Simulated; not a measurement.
**bcc V (1 1 0) on zinc-blende InP (1 1 0) (film strained to the substrate, started from cuts of the bulks and a machine-learned relaxation; slabs In8P8 and V20, which can lie off the formulas)**

A periodic stack without vacuum, bcc V (1 1 0) on zinc-blende InP (1 1 0) (film strained to the substrate, started from cuts of the bulks and a machine-learned relaxation; slabs In8P8 and V20, which can lie off the formulas): substrate slab In8P8, film V20, surface cells [[0, -1], [1, -1]] and [[0, -1], [4, 1]], film strained by -0.6 and -0.6 %, outermost planes InP/InP and V/V as cut, which need not be the usual terminations and can put a slab off its formula.

The start was prepared with a machine-learned potential, and the result is one local minimum, with the in-plane cell held and forces under 0.04 eV/Å; the film can end far from its bulk form.

Computed with PBE (plane waves to 420 eV, PAW). Spin–orbit coupling is left out; the runs are not spin-polarised; PBE gaps are too small against experiment. Its k-point mesh 9×5×1, Fermi–Dirac width 0.05 eV.

| Item | Value |
|---|---|
| interface area | 25.1 Å² |
| period | 27.78 Å |
| heights between the nearest atoms of the two slabs at the two interfaces | 1.59 and 1.59 Å |
| In–V contacts across the interfaces within 1.22 times the sum of covalent radii | 12, mean 3.16 Å |
| P–V contacts across the interfaces within 1.22 times the sum of covalent radii | 8, mean 2.50 Å |
| estimate of the barrier | withheld, since the Fermi level falls at or inside a band of the host, which a slab this thin can't settle |

```
CELL_PARAMETERS angstrom
      4.21405    -0.00031    -0.05234
      4.21379     5.95944    -0.11388
      0.35404     1.69567    27.76315
ATOMIC_POSITIONS crystal
  In 0.77404 0.92581 0.11249
  In 0.68609 0.51435 0.03588
  In 0.81637 0.88339 0.26559
  In 0.80129 0.39854 0.19268
  In 0.85428 0.84533 0.41658
  In 0.83492 0.36481 0.34363
  In 0.80802 0.89134 0.57380
  In 0.86487 0.33449 0.49659
  P  0.59977 0.09908 0.02415
  P  0.52767 0.67216 0.11825
  P  0.54765 0.15219 0.18964
  P  0.56614 0.63361 0.26773
  P  0.58372 0.11602 0.34151
  P  0.60186 0.59774 0.41953
  P  0.61569 0.08370 0.49098
  P  0.73540 0.46360 0.58504
  V  0.24361 0.45523 0.64210
  V  0.47904 0.71971 0.64822
  V  0.74298 0.95574 0.66501
  V  0.00794 0.19112 0.64938
  V  0.75636 0.44296 0.72476
  V  0.01712 0.68163 0.72762
  V  0.25924 0.93974 0.72924
  V  0.49870 0.20043 0.72957
  V  0.27638 0.42276 0.80348
  V  0.52733 0.67201 0.80424
  V  0.77485 0.92352 0.80559
  V  0.02518 0.17330 0.80538
  V  0.80712 0.39121 0.88036
  V  0.04764 0.65126 0.88013
  V  0.28997 0.90898 0.88150
  V  0.55053 0.14825 0.88429
  V  0.31355 0.38577 0.96074
  V  0.57237 0.62663 0.94477
  V  0.84097 0.85831 0.95977
  V  0.07923 0.11956 0.96702
```
